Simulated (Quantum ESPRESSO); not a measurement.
# Quantum ESPRESSO run on Ge2W (I4mm, 3 atoms in the cell): self-consistent single point

Method of the run: PBEsol, PSlibrary PAW (PBE) pseudopotentials (plane waves; Quantum ESPRESSO).

This input was run:

```fortran
&control
  calculation = 'scf'
  prefix = 'Ge2W'
  outdir = './work'
  pseudo_dir = './'
  tprnfor = .true.
  tstress = .true.
/
&system
  ibrav = 0
  nat = 3
  ntyp = 2
  ecutwfc = 55
  ecutrho = 495
  occupations = 'smearing'
  smearing = 'gauss'
  degauss = 0.0073499
  input_dft = 'pbesol'
/
&electrons
  conv_thr = 1.0d-10
  mixing_beta = 0.4
/
ATOMIC_SPECIES
Ge    72.6300  Ge.pbe-n-kjpaw_psl.1.0.0.UPF
W    183.8400  W.pbe-spn-kjpaw_psl.1.0.0.UPF
ATOMIC_POSITIONS crystal
Ge    0.3436740000    0.3436740000    0.0000000000
Ge    0.6624100000    0.6624100000    0.0000000000
W     0.0000000000    0.0000000000    0.0000000000
K_POINTS automatic
6 6 6  0 0 0
CELL_PARAMETERS bohr
  -3.1569783535     3.1569783535     7.7653457393
   3.1569783535    -3.1569783535     7.7653457393
   3.1569783535     3.1569783535    -7.7653457393
```

Output, abridged:

```
     file W.pbe-spn-kjpaw_psl.1.0.0.UPF: wavefunction(s)  6S 5P 5D renormalized

     Message from routine setup:
     using ibrav=0 with symmetry is DISCOURAGED, use correct ibrav instead
     G-vector sticks info
     --------------------
     sticks:   dense  smooth     PW     G-vecs:    dense   smooth      PW
     Sum        2721    1209    433                57639    16969    3645

     bravais-lattice index     =            0
     lattice parameter (alat)  =       8.9573  a.u.
     unit-cell volume          =     309.5737 (a.u.)^3
     number of atoms/cell      =            3
     number of atomic types    =            2
     number of electrons       =        22.00
     number of Kohn-Sham states=           15
     kinetic-energy cutoff     =      55.0000  Ry
     charge density cutoff     =     495.0000  Ry
     scf convergence threshold =      1.0E-10
     mixing beta               =       0.4000
     number of iterations used =            8  plain     mixing
     Exchange-correlation= PBESOL
                           (   1   4  10   8   0   0   0)

     crystal axes: (cart. coord. in units of alat)
               a(1) = (  -0.352447   0.352447   0.866927 )
               a(2) = (   0.352447  -0.352447   0.866927 )
               a(3) = (   0.352447   0.352447  -0.866927 )

     reciprocal axes: (cart. coord. in units 2 pi/alat)
               b(1) = (  0.000000  1.418654  0.576750 )
               b(2) = (  1.418654  0.000000  0.576750 )
               b(3) = (  1.418654  1.418654  0.000000 )

     ./Ge.pbe-n-kjpaw_psl.1.0.0.UPF
     Pseudo is Projector augmented-wave + core cor, Zval =  4.0
     Shape of augmentation charge: PSQ
     Using radial grid of 1207 points,  4 beta functions with:
     Q(r) pseudized with 0 coefficients

     ./W.pbe-spn-kjpaw_psl.1.0.0.UPF
     Pseudo is Projector augmented-wave + core cor, Zval = 14.0
     Shape of augmentation charge: PSQ
     Using radial grid of 1273 points,  6 beta functions with:
     Q(r) pseudized with 0 coefficients

     atomic species   valence    mass     pseudopotential
     Ge                4.00    72.63000     Ge( 1.00)
     W                14.00   183.84000     W ( 1.00)

      8 Sym. Ops. (no inversion) found

   Cartesian axes

     site n.     atom                  positions (alat units)
         1        Ge     tau(   1) = (   0.0000000   0.0000000   0.5958806  )
         2        Ge     tau(   2) = (   0.0000000   0.0000000   1.1485224  )
         3        W      tau(   3) = (   0.0000000   0.0000000   0.0000000  )

     number of k points=    30  Gaussian smearing, width (Ry)=  0.0073
                       cart. coord. in units 2pi/alat
        k(    1) = (   0.0000000   0.0000000   0.0000000), wk =   0.0092593
        k(    2) = (   0.2364424   0.2364424   0.0000000), wk =   0.0370370
        k(    3) = (   0.4728848   0.4728848   0.0000000), wk =   0.0370370
   [... 27 lines left out ...]

     Dense  grid:    57639 G-vectors     FFT dimensions: (  64,  64,  64)

     Smooth grid:    16969 G-vectors     FFT dimensions: (  45,  45,  45)

     Initial potential from superposition of free atoms

     starting charge      21.9980, renormalised to      22.0000

     Self-consistent Calculation

     iteration #  1     ecut=    55.00 Ry     beta= 0.40
     Davidson diagonalization with overlap
     ethr =  1.00E-02,  avg # of iterations =  2.1

     Threshold (ethr) on eigenvalues was too large:
     Diagonalizing with lowered threshold

     Davidson diagonalization with overlap
     ethr =  1.60E-04,  avg # of iterations =  2.9

     total energy              =   -1073.05715814 Ry
     estimated scf accuracy    <       0.03664375 Ry

     iteration #  2     ecut=    55.00 Ry     beta= 0.40
     Davidson diagonalization with overlap
     ethr =  1.67E-04,  avg # of iterations =  1.0

     total energy              =   -1073.05532925 Ry
     estimated scf accuracy    <       0.00870400 Ry

     iteration #  3     ecut=    55.00 Ry     beta= 0.40
     Davidson diagonalization with overlap
     ethr =  3.96E-05,  avg # of iterations =  2.0

     total energy              =   -1073.05602835 Ry
     estimated scf accuracy    <       0.00116024 Ry

   [... 8 blocks of this kind left out ...]

     iteration # 12     ecut=    55.00 Ry     beta= 0.40
     Davidson diagonalization with overlap
     ethr =  2.12E-11,  avg # of iterations =  1.1

     total energy              =   -1073.05619289 Ry
     estimated scf accuracy    <          2.5E-09 Ry

     iteration # 13     ecut=    55.00 Ry     beta= 0.40
     Davidson diagonalization with overlap
     ethr =  1.12E-11,  avg # of iterations =  1.1

     End of self-consistent calculation

          k = 0.0000 0.0000 0.0000 (  2131 PWs)   bands (ev):

   -59.4438 -23.6524 -23.6524 -23.6243   0.6692   8.2564   9.6641  11.7648
    12.2328  12.2328  15.2320  17.0996  17.6278  17.6278  18.5746

          k = 0.2364 0.2364 0.0000 (  2161 PWs)   bands (ev):

   -59.4417 -23.6861 -23.6825 -23.6178   1.4764   8.7852   8.9273  10.8730
    11.8818  12.5654  13.3295  16.0950  17.7078  17.9608  18.3335

   [... 28 blocks of this kind left out ...]

     the Fermi energy is    14.6286 ev

!    total energy              =   -1073.05619289 Ry
     estimated scf accuracy    <          3.3E-11 Ry
     smearing contrib. (-TS)   =      -0.00042909 Ry
     internal energy E=F+TS    =   -1073.05576380 Ry

     The total energy is F=E-TS. E is the sum of the following terms:
     one-electron contribution =     -33.46080817 Ry
     hartree contribution      =      29.34479747 Ry
     xc contribution           =     -53.13311365 Ry
     ewald contribution        =    -119.76497165 Ry
     one-center paw contrib.   =    -896.04166780 Ry

     convergence has been achieved in  13 iterations

     Forces acting on atoms (cartesian axes, Ry/au):

     atom    1 type  1   force =     0.00000000    0.00000000   -0.02505296
     atom    2 type  1   force =     0.00000000    0.00000000    0.01619675
     atom    3 type  2   force =     0.00000000    0.00000000    0.00885621

     Total force =     0.031119     Total SCF correction =     0.000001

          total   stress  (Ry/bohr**3)                   (kbar)     P=      -30.99
  -0.00028536  -0.00000000   0.00000000          -41.98       -0.00        0.00
  -0.00000000  -0.00028536   0.00000000           -0.00      -41.98        0.00
  -0.00000000  -0.00000000  -0.00006137           -0.00       -0.00       -9.03

   JOB DONE.
```

The run converged in 13 iterations.

The starting cell comes from a database of computed structures (which also holds hypothetical and non-ambient phases and stackings), without a prior relaxation at this level. Its lattice was rescaled by up to half a per cent. One atom was moved a little off its site on purpose. Spin polarisation is off. With a pressure of about -3 GPa the cell is away from its equilibrium volume at this level.

Cost on one core of a shared machine: roughly 50 s.
